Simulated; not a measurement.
Input for (Ti,Si)O2 alloy cell TiO16Si7 (monoclinic (baddeleyite) start):

Input:
```yaml
crystal:
  lattice:
    - [9.14620067, -0.085025198, -0.774224446]
    - [-0.041156568, 4.169112833, -0.002124201]
    - [0.407424166, -0.007428704, 5.110870729]
  atoms:
    - { symbol: Si, position: [0.12501921, 0.499491384, 0.654473238] }
    - { symbol: Si, position: [0.625134951, 0.49935901, 0.653924389] }
    - { symbol: Si, position: [0.367547953, 0.511057288, 0.352649089] }
    - { symbol: Si, position: [0.882255104, 0.489737254, 0.35213419] }
    - { symbol: Si, position: [0.373134375, 1.005413106, 0.846747561] }
    - { symbol: Si, position: [0.876834158, 0.994840238, 0.846178878] }
    - { symbol: Si, position: [0.125108914, -0.000143459, 0.150055279] }
    - { symbol: Ti, position: [0.62523964, 0.000159691, 0.173947877] }
    - { symbol: O, position: [0.042152535, 0.226736748, 0.879691603] }
    - { symbol: O, position: [0.535866733, 0.241227446, 0.871365644] }
    - { symbol: O, position: [0.446201102, 0.760075708, 0.109707403] }
    - { symbol: O, position: [0.961186489, 0.771503617, 0.120712151] }
    - { symbol: O, position: [0.460442453, 0.749354849, 0.611812031] }
    - { symbol: O, position: [0.962118265, 0.72087413, 0.62029148] }
    - { symbol: O, position: [0.0426697, 0.267307352, 0.383522006] }
    - { symbol: O, position: [0.530941599, 0.298525097, 0.388597601] }
    - { symbol: O, position: [0.207927965, 0.773308848, 0.879544343] }
    - { symbol: O, position: [0.714344968, 0.759088178, 0.8705038] }
    - { symbol: O, position: [0.288760564, 0.229056399, 0.121405814] }
    - { symbol: O, position: [0.803834158, 0.240476535, 0.109161519] }
    - { symbol: O, position: [0.28788429, 0.278959892, 0.621003031] }
    - { symbol: O, position: [0.789511388, 0.250357331, 0.611500144] }
    - { symbol: O, position: [0.207256959, 0.733021683, 0.383156408] }
    - { symbol: O, position: [0.718626597, 0.700211761, 0.387914268] }
basis:
  ecutwfc: 420
  ecutrho_ratio: 4
  xc_grid: 2
kpoints:
  mp_grid: { grid: [2, 4, 4] }
hamiltonian:
  xc: pbe
  dispersion: none
  pseudopotentials: { kind: paw }
scf:
  n_extra_bands: 13
  occupations: { method: fermi_dirac, width: 0.01 }
output:
  forces: true
  stress: true
  eigenstates:
    kpoints:
      - [0.0, 0.0, 0.0]
      - [0.0, -0.5, 0.0]
      - [0.0, 0.0, -0.5]
      - [0.0, -0.5, -0.5]
    e_range: [-4.0, 6.0]
    localisation: true
relax:
  f_tol: 0.03
  max_steps: 90
  cell: { stress_tol: 0.15 }
```

These are PBE (plane waves to 420 eV, PAW) values and carry that method's errors. Spin–orbit coupling is left out; the runs are not spin-polarised. Its k-point mesh 2×4×4, Fermi–Dirac width 0.01 eV.

Question: What does the end of the output print (band table and long remarks left out, numbers rounded to eight decimals)?

Answer: 
```
SCF converged after 6 iterations
Free energy (F): -16051.437045 eV
Harris-Foulkes:  -16051.437045 eV  (|F-HF|=0.00e0)
Internal energy: -16051.437045 eV  (E = F + TS)
E sigma→0 (E₀):  -16051.437045 eV
Fermi energy:    11.192613 eV
--- Per-component energies (eV) ---
  E_band       = 44.391968
  E_kinetic    = 3458.377917
  E_local      = -5906.534365  (includes V_loc(G=0)·N_el)
  E_nonlocal   = 922.177357
  E_hartree    = 2162.738484
  E_xc         = -1684.306177
  E_vxc        = -1985.760729  (∫ρ·V_xc dr)
  E_paw        = -7174.681537  (= ΣΔE_a)
  E_vpaw       = -769.386163  (= ΣTr[D̂ρ^β])
  E_aug_tail   = 0.040965  (compensation charges beyond the density's cutoff)
  E_ewald      = -7829.249689
  E_smearing   = 0.000000  (= −TS)
  E_closure    = 0.000000  (closes the sum)
  Σ components = -16051.437045   (vs F -16051.437045, Δ=0.00e0)
--- Forces (eV/Å), atoms counted from 1 ---
  atom   1  Si     0.00407324     0.00035112     0.00212155
  atom   2  Si    -0.00109753     0.00090654     0.00563920
  atom   3  Si    -0.01282238    -0.00634105     0.00434210
  atom   4  Si     0.01108231     0.00698942     0.00237852
  atom   5  Si    -0.01577663     0.00285682    -0.00045247
  atom   6  Si     0.01434563    -0.00332038    -0.00238499
  atom   7  Si     0.00349088    -0.00049431    -0.00263223
  atom   8  Ti    -0.00443964     0.00010327    -0.00176780
  atom   9  O     -0.00653571    -0.00171938    -0.00023071
  atom  10  O      0.00332409    -0.00215019     0.00162136
  atom  11  O      0.00403913     0.00085385    -0.00301407
  atom  12  O     -0.00494873    -0.00155498     0.00004289
  atom  13  O      0.00701307    -0.00347700    -0.00249722
  atom  14  O     -0.00412932    -0.00101051    -0.00011524
  atom  15  O     -0.00237183     0.00004118    -0.00107018
  atom  16  O      0.00130961    -0.00269553     0.00109784
  atom  17  O      0.00372563     0.00109183    -0.00004343
  atom  18  O     -0.00113638     0.00242089     0.00163615
  atom  19  O      0.00395178     0.00173286    -0.00106804
  atom  20  O     -0.00151686     0.00049141    -0.00339365
  atom  21  O      0.00348815     0.00087829    -0.00116482
  atom  22  O     -0.00576817     0.00238981    -0.00092841
  atom  23  O     -0.00066064     0.00023083    -0.00042780
  atom  24  O      0.00136035     0.00142514     0.00231161
  max |Σ_I F_I| component: 1.77e-7 eV/Å
--- Stress (GPa, compression-positive) ---
       -0.019189       0.010422       0.036553
        0.010421       0.094677       0.016530
        0.036550       0.016530       0.001827
  P = ⅓ Tr σ = 0.0258 GPa (0.258 kbar)
--- Relaxed structure (5 steps of the walk, 5 accepted, 1 SCFs on fresh bases) ---
  F+E_penalty+E_count = -16051.43704489 eV   max|allowed force component| = 1.578e-2 eV/Å   (the final SCF, on the basis selected at the relaxed cell)
  cell:  # Å, volume = 196.5890 Å³
    - [9.13364736, -0.08875228, -0.75177723]
    - [-0.04213773, 4.18978279, 0.00347917]
    - [0.41882521, -0.00058367, 5.10319376]
  atoms:
    - { symbol: Si, position: [0.12499598, 0.49997535, 0.65537310] }
    - { symbol: Si, position: [0.62500175, 0.49995292, 0.65743663] }
    - { symbol: Si, position: [0.36793726, 0.51224824, 0.35010850] }
    - { symbol: Si, position: [0.88206627, 0.48780313, 0.35005115] }
    - { symbol: Si, position: [0.37372374, 1.00806912, 0.84464040] }
    - { symbol: Si, position: [0.87627289, 0.99194450, 0.84459567] }
    - { symbol: Si, position: [0.12500038, -7.12769925e-7, 0.14975363] }
    - { symbol: Ti, position: [0.62502758, 2.32345437e-5, 0.18099807] }
    - { symbol: O, position: [0.04177827, 0.22523817, 0.87900921] }
    - { symbol: O, position: [0.53590595, 0.24167201, 0.87375414] }
    - { symbol: O, position: [0.44786976, 0.76447268, 0.10858678] }
    - { symbol: O, position: [0.96169309, 0.76950462, 0.11903251] }
    - { symbol: O, position: [0.46081675, 0.75208295, 0.61173249] }
    - { symbol: O, position: [0.96225330, 0.71864954, 0.61932390] }
    - { symbol: O, position: [0.04218503, 0.26662042, 0.38239767] }
    - { symbol: O, position: [0.52984717, 0.30077147, 0.38976677] }
    - { symbol: O, position: [0.20822201, 0.77477747, 0.87899051] }
    - { symbol: O, position: [0.71410281, 0.75833702, 0.87370430] }
    - { symbol: O, position: [0.28831080, 0.23050680, 0.11908778] }
    - { symbol: O, position: [0.80214229, 0.23554719, 0.10853440] }
    - { symbol: O, position: [0.28774020, 0.28135335, 0.61937918] }
    - { symbol: O, position: [0.78916032, 0.24788988, 0.61167326] }
    - { symbol: O, position: [0.20781935, 0.73339006, 0.38237563] }
    - { symbol: O, position: [0.72012713, 0.69917067, 0.38969407] }
```

Cost: about 2.1 core-minutes (a rough figure).
